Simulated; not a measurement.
The reference is AlPO4 (space group I-4, No. 82; a = 5.034 Å, c = 7.408 Å).

Perturbation: cell and atoms relaxed at a pressure of 7.5 GPa.

Levels (PAW): PBEsol (420 eV, spin-orbit coupling left out); HSE06 (420 eV, no spin-orbit coupling).

The geometry is relaxed with PBEsol.

- PBEsol lowest conduction level above the VBM at special points: Γ 6.16 eV; M 8.39 eV; S 8.48 eV

### Question
What does HSE06 give at this geometry for the lowest conduction level above the VBM at special points?

### Answer
The lowest conduction level above the VBM at special points goes from Γ 6.16 eV; M 8.39 eV; S 8.48 eV to Γ 8.19 eV; M 10.49 eV; S 10.61 eV.

Single points use the geometry relaxed with PBEsol. HSE06 gaps are upper bounds (no full band path). The levels and masses belong to the bands next to the band gap. Load acts through the strain it causes; cell and atoms are relaxed under it. Whether these cells are dynamically stable was not tested. Competing high-pressure phases were not computed.
